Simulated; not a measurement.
rock salt YN, (001) cell, strained to CdO (held in plane at the lattice of CdO): strain -2.82 and -2.82 % in plane, +1.57 % along the normal after relaxing.

```
CELL_PARAMETERS angstrom
      3.37113     0.00000     0.00000
      0.00000     3.37113     0.00000
      0.00000     0.00000     4.98291
ATOMIC_POSITIONS crystal
  Y  0.00000 0.00000 0.00000
  N  0.50000 0.50000 0.00000
  Y  0.50000 0.50000 0.50000
  N  0.00000 0.00000 0.50000
```

Methods: PBE (plane waves to 420 eV, PAW); r2SCAN (plane waves to 500 eV, PAW); PBE with spin-orbit coupling (plane waves to 420 eV, PAW); HSE06 (plane waves to 420 eV, PAW); HSE06 with spin-orbit coupling (plane waves to 420 eV, PAW). Geometries and values that name no level are of the first. Values not marked SOC have no spin–orbit coupling; PBE gaps are too small against experiment. Its k-point mesh 9×9×6, Fermi–Dirac width 0.01 eV. HSE06 ran on meshes of its own (6×6×4, 5×5×4); its edges and gaps are taken over the mesh and over extra points off it, mostly where PBE has its edges.

All levels ran on one geometry.

| level | mesh | gap (eV) | valence edge over the mean potential (eV) | conduction edge (eV) |
|---|---|---|---|---|
| PBE | 9×9×6 | under 0.05 | – | – |
| r2SCAN | 9×9×6 | 0.42 | 7.45 | 7.87 |
| HSE06 | 6×6×4 | ? | ? | ? |
| PBE+SOC | 9×9×6 | under 0.05 | – | – |
| HSE06+SOC | 5×5×4 | ? | ? | ? |

Question: What belongs in the gaps?

Answer: 
- HSE06, gap (eV): 0.95
- HSE06, valence edge over the mean potential (eV): 6.94
- HSE06, conduction edge (eV): 7.89
- HSE06+SOC, gap (eV): 0.92
- HSE06+SOC, valence edge over the mean potential (eV): 6.97
- HSE06+SOC, conduction edge (eV): 7.89
